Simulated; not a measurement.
Consider BaTiO₃ (space group P4mm, No. 99; a = 3.972 Å, c = 4.113 Å). Axes: x, y, z lie along a, b, c of the conventional cell.

Level of theory: r2SCAN (PAW, no spin-orbit coupling).

Base values:

- Band gap: 2.23 eV

One thing is altered: the symmetric strain tensor [0.0012 0.0077 -0.0037; 0.0077 -0.0020 -0.0073; -0.0037 -0.0073 0.0056]; the atoms relax in the strained cell.

Predict the new energy relative to the base.

The energy increases by 1.1 meV/atom.

What happens to the band gap?

The band gap grows by 0.316 eV, from 2.23 eV to 2.54 eV.

The base is the tetragonal phase held in its symmetry; at low temperature BaTiO₃ is rhombohedral. The strain lowers the symmetry to P1, and Ti then also moves off the tetragonal axis, so the changes include this displacement and not the strain alone. The final runs are not spin-polarised.
